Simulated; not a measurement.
# How far PBE and r2SCAN part for InSb, biaxial strain +1.04 %, plane normal [111], relaxed out of plane

Start from InSb in the zinc blende structure (space group F-43m, No. 216; a = 6.635 Å). Axes: x, y, z lie along the cube axes.

(Cell as relaxed with PBE.)

Levels (PAW): PBE (420 eV, no spin-orbit coupling); r2SCAN (500 eV, spin-orbit coupling left out).

Each level relaxes its own structure.

```json
[
 {"base": "volume per atom", "PBE": "36.51 Å³", "r2SCAN": "35.22 Å³"},
 {"base": "lattice parameter a", "PBE": "663.5 pm", "r2SCAN": "655.6 pm"},
 {"base": "band gap", "PBE": "zero", "r2SCAN": "zero"}
]
```

Modification: biaxial strain +1.04 %, plane normal [111], relaxed out of plane (Cartesian); in-plane vectors clamped, the third vector and the atoms free.

```csv
quantity,PBE,r2SCAN
"valley order (the lowest conduction-band minima on the path, energy above the VBM, named in the base's zone)","Γ 0.03 eV; L along [111] 0.25 eV; L along [1-1-1] 0.40 eV; a point along [001], about 0.8 Å⁻¹ from Γ 1.26 eV",___
"pressure (mean of the normal stresses, compression positive)",-0.5 GPa,___
volume per atom,37.06 Å³,___
energy relative to the base (free energy F),+1.9 meV/atom,___
```

Question: What does r2SCAN give?

Answer: 
- valley order (the lowest conduction-band minima on the path, energy above the VBM, named in the base's zone), r2SCAN: Γ 0.04 eV; L along [111] 0.57 eV; L along [1-1-1] 0.75 eV; a point along [001], about 0.8 Å⁻¹ from Γ 1.44 eV
- pressure (mean of the normal stresses, compression positive), r2SCAN: -0.6 GPa
- volume per atom, r2SCAN: 35.75 Å³
- energy relative to the base (free energy F), r2SCAN: +2.1 meV/atom

Both order the valleys alike; PBE's volume per atom lies 1.31 Å³ above r2SCAN's (3.7 %). Neither level is exact; r2SCAN is the comparison here, not a measurement.

Spin-orbit coupling, missing from the scalar runs, can matter with Sb. No phonon test of stability was made. All final runs are without spin polarisation. Gaps under 0.05 eV, about the width of the smearing, are given as zero. The zero or small gap of InSb can change with the level of theory.
